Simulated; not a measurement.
## Effect of two layers a cell, second shifted by a/√3 one way, start P-3m1 on TaS2

The reference is TaS2 in the CdI2 type structure (space group P-3m1, No. 164; a = 3.3288 Å, c = 5.7855 Å; layered, stacked along the Cartesian z axis).

Perturbation: the layers are restacked (two layers a cell, second shifted by a/√3 one way, start P-3m1; a/√3 is a third of the long diagonal of a hexagonal layer's cell, and shifts in brackets are in units of the in-plane vectors) and relaxed.

Method: PBE-D3(BJ), PAW, 420 eV (no spin-orbit coupling). Settings: 16×16×4 k-points, 0.05 eV Fermi–Dirac smearing, for the changed cell.

The volume per atom goes up by 1.206 Å³ (18.51 Å³ → 19.71 Å³) and the density shrinks by 0.45 g/cm³, from 7.33 g/cm³ to 6.88 g/cm³. The shortest interatomic distance is still 246.6 pm and the energy increases by 0.02 eV/atom (to 0.01 eV only). The band gap remains zero.

Cost of the whole job for the changed cell (relaxation, final SCF and bands): about 2.1 core-minutes (a rough figure).

Whether these cells are dynamically stable was not tested. The final runs are not spin-polarised. An odd electron count without spin: TaS2.
